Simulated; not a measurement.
A geometry from early in the relaxation of a constructed model of the (111) surface of fcc Rh, a pseudomorphic layer of Al in the other hollow (bottom of the slab: a bare face, its two planes held).

```
CELL_PARAMETERS angstrom
      2.70822     0.00000     0.00000
     -1.35411     2.34539     0.00000
      0.00000     0.00000    29.50000
ATOMIC_POSITIONS crystal
  Rh 0.33333 0.66667 0.27426
  Rh 0.66667 0.33334 0.34922
  Rh 0.00000 0.00000 0.42337
  Rh 0.33333 0.66667 0.49873
  Rh 0.66667 0.33334 0.57339
  Rh 0.00000 0.00000 0.64966
  Al 0.66667 0.33334 0.71983
```

Set-up: 7 atoms, 13.3 Å thick at the start with caps and adatoms (thin: gaps and levels are the slab's own); mesh 16x16x1; 0.1 eV smearing; dipole correction on; one frame; symmetry of the start imposed; no spin, no spin-orbit, no U.

Task: Which of the free atoms feel forces over three tenths of the largest in PBE, and what are they? Held atoms (counted from 1): 1, 2.

Result: 

```csv
atom,Fx (eV/Å),Fy,Fz
Rh5,0.00,0.00,-0.15
Rh6,0.00,0.00,0.15
Rh3,0.00,0.00,0.06
```
